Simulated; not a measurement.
Ag2O: pressure series

Consider Ag2O (space group Pn-3m, No. 224).

```xyz
6
Lattice="4.8124 0.0000 0.0000 0.0000 4.8124 0.0000 0.0000 0.0000 4.8124" Properties=species:S:1:pos:R:3 pbc="T T T"
Ag     1.2031     1.2031     3.6093
Ag     1.2031     3.6093     1.2031
Ag     3.6093     3.6093     3.6093
Ag     3.6093     1.2031     1.2031
O      0.0000     0.0000     0.0000
O      2.4062     2.4062     2.4062
```

Cell and atoms are relaxed at each pressure.

Calculations: PBE, without spin-orbit coupling.

Notes on the quantities. enthalpy: H = E + PV relative to the base's energy.

```csv
case,enthalpy,volume per atom
base,–,18.58 Å³
pressure −2 GPa,-0.24 eV/atom,19.16 Å³
pressure −1 GPa,-0.12 eV/atom,18.85 Å³
pressure 0.3 GPa,+0.03 eV/atom,18.50 Å³
pressure 0.7 GPa,+0.08 eV/atom,18.40 Å³
pressure 1.5 GPa,+0.17 eV/atom,18.20 Å³
pressure 3 GPa,+0.34 eV/atom,17.87 Å³
pressure 5 GPa,+0.56 eV/atom,17.48 Å³
pressure 10 GPa,+1.09 eV/atom,16.68 Å³
```

A case with no gap was solved on a k-mesh chosen for an insulator, which is coarse for it. Load acts through the strain it causes; cell and atoms are relaxed under it. Stability against distortions was not tested. No other phases were tried under pressure. No Hubbard U is applied, and correlation can decide whether such a compound is a metal. All final runs are without spin polarisation.
